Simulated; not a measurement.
A structure of B4C strained to zinc-blende GaAs (strained as in a stack) off equilibrium. It is an idealised ordering with B12 icosahedra and C–C–C chains, whereas real boron carbide has mainly C–B–C chains:

```xyz
45
Lattice="5.7457 0.0000 0.0000 0.0000 11.4913 0.0000 -2.8728 0.0000 4.9264" Properties=species:S:1:pos:R:3 pbc="T T T"
B      2.8728     3.5298     0.0074
B      2.8728     0.3006     3.2769
B      1.4429     3.5298     2.4595
B      4.3028     0.3006     0.8248
B      4.3028     3.5298     2.4595
B      1.4429     0.3006     0.8248
B      2.8728     6.3528     0.5786
B      2.8728     8.9689     2.7056
B      1.9426     6.3528     2.1739
B      3.8031     8.9689     1.1104
B      3.8031     6.3528     2.1739
B      1.9426     8.9689     1.1104
C      2.8728     3.1799     1.6421
C      2.8728     0.6506     1.6421
C      2.8728     1.9152     1.6421
B      2.8728     7.3602     3.2917
B      0.0000     4.1311     1.6348
B      4.3157     7.3602     0.8174
B     -1.4429     4.1311     4.1090
B      1.4299     7.3602     0.8174
B      1.4429     4.1311     4.1090
B      2.8728    10.1833     3.8629
B      0.0000     1.3080     1.0635
B      4.8154    10.1833     0.5317
B     -1.9426     1.3080     4.3947
B      0.9303    10.1833     0.5317
B      1.9426     1.3080     4.3947
C      0.0000     7.0103     0.0000
C      0.0000     4.4810     0.0000
C      2.8728     5.7457     4.9264
B      0.0000    11.1907     1.6495
B      0.0000     7.9615     4.9191
B     -1.4300    11.1907     4.1017
B      1.4300     7.9615     2.4669
B      1.4300    11.1907     4.1017
B     -1.4300     7.9615     2.4669
B      0.0000     2.5224     2.2208
B      0.0000     5.1385     4.3478
B     -0.9303     2.5224     3.8160
B      0.9303     5.1385     2.7525
B      0.9303     2.5224     3.8160
B     -0.9303     5.1385     2.7525
C      0.0000    10.8407     3.2843
C      0.0000     8.3115     3.2843
C      0.0000     9.5761     3.2843
```

Computed with PBE (plane waves to 420 eV, PAW). Spin–orbit coupling is left out. Its k-point mesh 6×3×6, Fermi–Dirac width 0.01 eV.

Problem. What forces act on the atoms (eV/Å, in the order given), and what is the pressure?

Solution. 
```
atom      Fx      Fy      Fz
----  ------  ------  ------
B1     0.000  -0.321  -0.129
B2     0.000   0.321   0.129
B3    -0.176  -0.335  -0.006
B4     0.176   0.335   0.006
B5     0.176  -0.335  -0.006
B6    -0.176   0.335   0.006
B7     0.000  -0.617   0.371
B8     0.000   0.617  -0.371
B9     0.342  -0.688  -0.155
B10   -0.342   0.688   0.155
B11   -0.342  -0.688  -0.155
B12    0.342   0.688   0.155
C13    0.000   4.044   0.114
C14    0.000  -4.044  -0.114
C15    0.000   0.000   0.000
B16    0.000  -0.321  -0.129
B17    0.000   0.321   0.129
B18   -0.176  -0.335  -0.006
B19    0.176   0.335   0.006
B20    0.176  -0.335  -0.006
B21   -0.176   0.335   0.006
B22    0.000  -0.617   0.371
B23    0.000   0.617  -0.371
B24    0.342  -0.688  -0.155
B25   -0.342   0.688   0.155
B26   -0.342  -0.688  -0.155
B27    0.342   0.688   0.155
C28    0.000   4.044   0.114
C29    0.000  -4.044  -0.114
C30    0.000   0.000   0.000
B31    0.000  -0.321  -0.129
B32    0.000   0.321   0.129
B33   -0.176  -0.335  -0.006
B34    0.176   0.335   0.006
B35    0.176  -0.335  -0.006
B36   -0.176   0.335   0.006
B37    0.000  -0.617   0.371
B38    0.000   0.617  -0.371
B39    0.342  -0.688  -0.155
B40   -0.342   0.688   0.155
B41   -0.342  -0.688  -0.155
B42    0.342   0.688   0.155
C43    0.000   4.044   0.114
C44    0.000  -4.044  -0.114
C45    0.000   0.000   0.000
```

Pressure: 10.25 GPa.
